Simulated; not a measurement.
Take Sn in the diamond structure (space group Fd-3m, No. 227; relaxed with 0.1 eV smearing) as the base.

```
Sn
1.0
    0.00000     3.32808     3.32808
    3.32808     0.00000     3.32808
    3.32808     3.32808     0.00000
Sn
2
Direct
  0.00000   0.00000   0.00000
  0.25000   0.25000   0.25000
```

Cartesian axes are those of the cell as printed.

All numbers come from Kohn–Sham DFT with the PBE functional, run with PAW and 420 eV plane waves, scalar-relativistic without spin-orbit coupling.

Strains are applied to the cell and any free atomic positions relax.

One change was made to it. Results:

```json
[
 {"quantity": "energy relative to the base (free energy F)", "base": "0 meV/atom", "after": "+0.9 meV/atom"},
 {"quantity": "pressure (mean of the normal stresses, compression positive)", "base": "0.0 GPa", "after": "0.0 GPa"}
]
```

Problem. Which of these changes matches the shifts?
(A) tensor shear ε_xy = +2.00 %
(B) tensor shear ε_xy = +1.43 %
(C) tensor shear ε_xy = +1.71 %
(D) tensor shear ε_xy = +0.86 %

Solution. D, tensor shear ε_xy = +0.86 %. For comparison, the energy relative to the base in the other runs: tensor shear ε_xy = +1.71 % gives +3.4 meV/atom; tensor shear ε_xy = +1.43 % gives +2.4 meV/atom; tensor shear ε_xy = +2.00 % gives +4.6 meV/atom.

Stability against distortions was not tested.
